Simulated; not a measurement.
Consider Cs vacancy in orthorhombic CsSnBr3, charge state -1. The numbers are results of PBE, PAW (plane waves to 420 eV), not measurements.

80-site cell at the relaxed PBE lattice, one k-point at (0.250, 0.250, 0.250), smearing 0.01 eV, spin-restricted, no finite-size correction. No zero-point or tunnelling terms. Spin-orbit coupling is left out. The charge state is imposed; whether it is stable for some Fermi level was not computed. Forms of the defect that were not tried may lie lower.

Barriers: single points on a 2×2×2 k-point mesh shifted by half a step at the bands' geometries.

The step: one Cs atom jumps into the vacancy from a nearby Cs site; the atom moves 5.50 Å along (0.48, 0.00, -0.46) of the unit cell.

Question: Predict the migration barrier of this step from PBE, PAW.

Answer: 579 meV, the same both ways. At the saddle the moving atom has neighbours Br at 3.46, Br at 3.47, Br at 3.49, Br at 3.51 Å. The saddle point's order was not checked.
